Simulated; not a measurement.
## BaTiO3: response to strain

Start from BaTiO$_{3}$ in the cubic perovskite structure (space group Pm-3m, No. 221; a = 4.019 Å). Axes: x, y, z lie along the cube axes.

Strains are applied to the cell and any free atomic positions relax; under biaxial strain the out-of-plane vector relaxes too.

Calculations: unnamed code, PBE, PAW, cutoff 420 eV, without spin-orbit coupling.

Notes on the quantities. energy relative to the base: free energy F; in-plane stress: mean in-plane stress (compression positive).

```tsv
change	out-of-plane strain	energy relative to the base	in-plane stress
base	–	0 meV/atom	–
biaxial strain −2.50 %, plane normal [111], relaxed out of plane	+1.39 %	+19 meV/atom	+9.9 GPa
biaxial strain −2.00 %, plane normal [111], relaxed out of plane	+1.10 %	+12 meV/atom	+7.8 GPa
biaxial strain −1.50 %, plane normal [111], relaxed out of plane	+0.81 %	+6.8 meV/atom	+5.8 GPa
biaxial strain −1.00 %, plane normal [111], relaxed out of plane	+0.53 %	+3.0 meV/atom	+3.8 GPa
biaxial strain −0.50 %, plane normal [111], relaxed out of plane	+0.26 %	+0.7 meV/atom	+1.8 GPa
```

No phonon test of stability was made. All final runs are without spin polarisation. Many cubic perovskites are stable only at high temperature; tilts and polar distortions were not tested. This is not the structure that BaTiO3 has at room temperature and ambient pressure.
